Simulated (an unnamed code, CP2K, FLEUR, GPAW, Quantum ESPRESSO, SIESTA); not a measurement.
**KP2Rh2 (I4/mmm, 5 atoms in the cell) computed with different codes at matched settings**

Self-consistent single point.

```xyz
5
Lattice="-1.9499 1.9499 6.5771 1.9499 -1.9499 6.5771 1.9499 1.9499 -6.5771" Properties=species:S:1:pos:R:3 pbc="T T T"
K      0.0000     0.0000     0.0000
P      0.0000     0.0000     8.5987
P      0.0000     0.0000     4.5554
Rh     1.9499     0.0000     3.2885
Rh     0.0000     1.9499     3.2885
```

All programs got the same cell, k-point mesh and kind of occupations (in the unnamed code's words: kpoints.mp_grid.grid = 8 8 8; scf.occupations.method = gaussian; scf.occupations.width = 0.136 eV); potentials, basis and cutoffs are each program's usual ones.

```csv
code,model,pressure (GPa),largest force (eV/Å),k-points,cutoff
GPAW,"LDA (Perdew-Wang 92), GPAW PAW datasets LDA (gpaw-data 1.0.1)",-3.52,0.081,59,550 eV
FLEUR,"LDA (Vosko-Wilk-Nusair), all-electron FLAPW (FLEUR), scalar-relativistic valence",–,0.163,59,Kmax 4.1 1/bohr
CP2K,"LDA (Pade form), GPW, DZVP-MOLOPT-SR-GTH basis, GTH-PADE potentials (GTH_POTENTIALS)",-5.31,0.161,260,grid 500 Ry
unnamed code,"LDA (PW92), PAW files made with PBE",-4.25,0.203,59,default
Quantum ESPRESSO,"LDA (PZ), GBRV 1.5 ultrasoft (LDA) pseudopotentials",-5.03,0.163,59,40 Ry
SIESTA,"LDA PW92, numerical atomic orbitals DZP, PseudoDojo LDA standard norm-conserving potentials (rewritten from UPF to PSML)",-2.69,0.212,296,grid 400 Ry
```

A dash marks a value that a program does not give, or that is left out as unsure.

The spread over the programs that give each value: pressure within 2.62 GPa; largest force within 0.131 eV/Å.

The starting cell comes from a database of computed structures (which also holds hypothetical and non-ambient phases and stackings), without a prior relaxation at this level. On the unnamed code's run: Spin polarisation is off; with an odd number of electrons in the cell that forces a metal, and a magnetic state may lie lower. In the base run, with a pressure of about -4 GPa the cell is away from its equilibrium volume at this level.

Q: Why do the programs differ, and what cannot be compared?

A: Differences of this kind can come from the potentials, where these differ, and from what each basis and cutoff leave unconverged. The valence holds different numbers of electrons (GPAW 49, FLEUR 49, CP2K 53, the unnamed code 53, Quantum ESPRESSO 49, SIESTA 53). The zero of total energies and Fermi levels follows the potentials and each program's conventions, so they are not compared here. CP2K and SIESTA use small atom-centred bases, whose incompleteness enters pressures, forces and empty levels differently from a plane-wave cutoff. FLEUR treats all electrons, but the usual bases taken here (sphere radii, linearisation, local orbitals, empty states) were not tested for convergence, so the values are no reference for the others. The unnamed code's pressure is given at a fixed set of plane waves, as the other plane-wave codes print theirs; with its correction for the finite basis it is -4.21 GPa. The same LDA comes in different parametrisations, which differ slightly. The programs reduce the same mesh by symmetry to different extents, which changes the work and not the result.

Left out of this page: ABINIT (stopped by limits of time or memory); Elk (not drawn, or without a comparable value).

Keys are those of the unnamed code.
